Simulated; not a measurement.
Base system: a 12-atom supercell of ZrB2 (space group P6/mmm, No. 191; a = 3.1714 Å, c = 3.5413 Å) at its relaxed geometry.

Calculations: PBE (plane waves to 420 eV, PAW, no SOC).

Before the change:

* **Pressure**: 0.0 GPa

Modification: a neutral Li interstitial (started 1.77 Å from the nearest host atom), atoms relaxed at fixed cell, starting from a slightly rattled geometry.

### Question
Estimate the effect on the largest displacement of a host atom from its site in the perfect cell.

### Answer
The largest displacement of a host atom from its site in the perfect cell is 0.25 Å.

### Question
Estimate the effect on the final site of the added atom.

### Answer
The final site of the added atom is 6 B at 1.71–2.19 Å and 2 Zr at 1.88 Å.

### Question
What happens to the pressure?

### Answer
The pressure goes from zero to 20.1 GPa.

The cell is small, so the values are those of an ordered compound at a high defect concentration; dilute-limit values will differ. All final runs are without spin polarisation. The defect cell is not spin-polarised.

The program is a code for electronic structure.
